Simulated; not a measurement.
CO on the 1x1 (111) surface of rock-salt TiN (cut with top plane N), one in a 2x2 cell, started at a bridge site between two top N atoms

Host crystal: rock-salt TiN, a metal or without a clear band gap (PBE).

These are PBE (plane waves to 420 eV, PAW) values and carry that method's errors.

Slab: 30 atoms (CO on N-rich Ti12N16, with N planes on both faces), 6.9 Å thick at the start under the adsorbate (thin: gaps and levels are the slab's own); k 5x5x1, smearing 0.1 eV, dipole-corrected; 12 atoms held, the rest relaxed; symmetry of the start imposed; no spin, no spin-orbit, no U, no dispersion correction. At the end no host atom lies within bonding distance. In PBE it is, or lies within 0.03 eV of, the lowest of the starts that converged.

* **adsorption energy against CO(g)**: -0.014 eV
* **gap of the slab on its k-mesh**: 1.08 eV
* **highest filled level below the top vacuum level**: 7.52 eV
* **change of the step from the bottom to the top vacuum level, against the clean slab**: -0.12 eV
* **energy released by relaxation**: 0.51 eV
* **height of the binding atom over the mean of the host atoms within 0.3 Å of the top one**: 3.548 Å
* **nearest host atoms of the binding atom**: N at 3.90 Å, N at 3.90 Å, N at 4.08 Å
* **largest move of a host atom**: 0.00 Å
* **note**: in the relaxation the adsorbate left its starting site by 0.6 Å sideways, towards a hollow
* **cost**: about 30 core-minutes (a rough figure)

A negative adsorption energy means that the adsorbate is more stable on the surface than in its reference.
